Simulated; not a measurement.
Abridged output:

```
Relaxation: its limit of steps is 50 (relax.max_steps)
Pseudopotential: C, paw, valence charge 4
Crystal: 2 atoms, lattice volume = 11.389 Å³
Basis set: ecut = 420 eV, 231 PW (Γ), exchange–correlation on 36×36×36 points (8 copies of the dense FFT grid, shifted against one another)
Bands: 8, of which v1, the nominal top of the filled ones, is band 4 counted from 1 (3 counted from 0)
Symmetry: 16 space group operations
k-points: 349 of 4096
Functional: x = pbesol(κ = 0.804, μ = 0.12345679012345678), c = pbesol(β = 0.046)
SCF iter   1: F=—  HF=-493.328332 eV  |F-HF|=—  |Δ(HF+E_count)|=         —  Δρ=5.19e-3  dr2=2.54e-3  ethr=1.77e-3  ⟨swp⟩=4.8  Hψ=18116  notcnv=0
SCF iter   2: F=—  HF=-493.327678 eV  |F-HF|=—  |Δ(HF+E_count)|=   6.54e-4  Δρ=2.08e-3  dr2=4.03e-4  ethr=3.18e-5  ⟨swp⟩=1.1  Hψ=5658  notcnv=0
SCF 1 converged in 6 iterations: F = -493.327610 eV  dr2 = 3.56e-14
relax step   1: F+E_penalty+E_count = -493.32761016 eV  Δ(F+E_penalty+E_count) = +0.000e0 eV  max|allowed force component| = 2.776e-17 eV/Å  Δτ_max = 0.0000 Å  (6 SCF iters, accepted)
SCF converged after 6 iterations
Free energy (F): -493.327610 eV
Internal energy: -493.327610 eV  (E = F + TS)
E sigma→0 (E₀):  -493.327610 eV
Fermi energy:    15.180837 eV
--- Forces (eV/Å), atoms counted from 1 ---
  atom   1  C     -0.00000000     0.00000000     0.00000000
  atom   2  C     -0.00000000     0.00000000     0.00000000
--- Stress (GPa, compression-positive) ---
       -1.891832       0.000000       0.000000
        0.000000      -1.891832       0.000000
        0.000000       0.000000     -15.740714
  P = ⅓ Tr σ = -6.5081 GPa (-65.081 kbar)
--- Relaxed structure (1 steps of the walk, 1 accepted, 0 SCFs on fresh bases) ---
  atoms:
    - { symbol: C, position: [0.0, 0.0, 0.0] }
    - { symbol: C, position: [0.25, 0.25, 0.25] }
```

Problem. What was computed, and what are the main results?

Solution. C, 2 atoms in the cell, with Kohn–Sham DFT with the PBEsol functional, run with PAW and 420 eV plane waves, no spin-orbit coupling. The last SCF converged to F = -493.327610 eV, or -246.6638 eV per atom, at a pressure of -6.51 GPa. The total energy compares only with runs of the same code, potentials and settings.

The cells carry an imposed strain or load. No phonon test of stability was made. The cell was made from C in the diamond structure (space group Fd-3m, No. 227) by this change: uniaxial strain ε_zz = +1.50 %.

Keys are those of the program.
